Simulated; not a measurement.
Checking a run of the unnamed code on Y2H2C (P-3m1, 5 atoms in the cell). The aim is a self-consistent single point with DFT, PBEsol, plane waves, default PAW files made with PBE.

Cell that was meant: a = 3.6556 Å, b = 3.6556 Å, c = 5.9973 Å, α = 90.00°, β = 90.00°, γ = 120.00°.

Part of the input:

Unnamed-code input:
```yaml
    kind: paw
scf:
  occupations:
    method: fixed
output:
  forces: true
  eigenvalues: true
```

Log, with long lists cut:

```
   [... lines left out ...]
PAW frozen core: C, regenerated for the run's functional, and the local potential with it
Initial density: superposition of atomic densities (neutral atoms: chi_scale 0, normalization atom), corrected by the library's trained network
Initial wavefunctions: pseudopotential atomic-orbital guess
Eigensolver: davidson
Functional: x = pbesol(κ = 0.804, μ = 0.12345679012345678), c = pbesol(β = 0.046)
SCF iter   1: F=—  HF=-7871.012494 eV  |F-HF|=—  |Δ(HF+E_count)|=         —  Δρ=6.33e-3  dr2=2.76e-2  ethr=1.77e-3  ⟨swp⟩=3.6  Hψ=846  notcnv=0  defer=26
all-band conjugate gradients solve this SCF's bands
   [... lines left out ...]
WARN: the bands overlap at the fill by count (14 filled at each k-point of a channel) …
SCF 1 converged in 6 iterations: F = -7871.004007 eV  dr2 = 8.83e-8
Free energy (F): -7871.004007 eV
Internal energy: -7871.004007 eV  (E = F + TS)
E sigma→0 (E₀):  -7871.004007 eV
Fermi energy:    10.097823 eV
--- Forces (eV/Å), atoms counted from 1 ---
  atom   1  H      0.00000000     0.00000000     0.09358857
  atom   2  H      0.00000000    -0.00000000    -0.09358857
  atom   3  Y     -0.00000000     0.00000000    -0.25509097
  atom   4  Y     -0.00000000    -0.00000000     0.25509097
  atom   5  C     -0.00000000     0.00000000     0.00000000
--- Stress (GPa, compression-positive) ---
       -2.494154      -0.000000       0.000000
        0.000000      -2.494154       0.000000
        0.000000       0.000000      -2.609825
  P = ⅓ Tr σ = -2.5327 GPa (-25.327 kbar)
  The stress holds the Pulay correction. Without it, at fixed plane waves, as pw.x and ABINIT print it: P = -2.6493 GPa
```

Question: Can these results be used? Check the input.

Answer: The energy, forces and pressure are close to the sound ones and would serve for rough work. The Fermi energy would not: the log's 10.10 eV is only the highest level filled by count, and the sound input gives 9.26 eV. The doubtful point is fixed (insulator-type) occupations in a metal. A metal has bands that cross the Fermi level, so filling the same number of bands at every k-point puts electrons into the wrong states. The run converged in 6 iterations without an error; against the sound input the free energy rises by 4.5 meV/atom, the pressure goes from -2.65 to -2.53 GPa and the largest force goes from 0.245 to 0.255 eV/Å. The full log also holds (shortened here): “WARN: iter 1: σ=0 fill of 14 bands saw a band overlap (occupied 10.1842 eV > unoccupied 9.2831 eV) — on an unconverged iterate often a transient of an (band_overlap_at_count)”.

The sound input it was made from differs as follows (other fixes are possible):
```diff
-    method: fixed
+    method: cold
+    width: 0.05
```

With that input, the run converged in 7 iterations: free energy E − TS (on the zero of these files) -7871.0265 eV; Fermi level (on the code's own zero) 9.26 eV; pressure -2.65 GPa; largest force (vector length) 0.245 eV/Å (DFT, PBEsol, plane waves, default PAW files made with PBE).

On the sound input: the starting cell comes from a database of published, mostly measured structures (it also holds non-ambient and calculated ones), without a prior relaxation at this level. The unnamed code's pressure includes its estimate of the finite-basis (Pulay) stress. Without a gap this mesh is coarse (it stands for a supercell whose shortest vector is 18 Å).
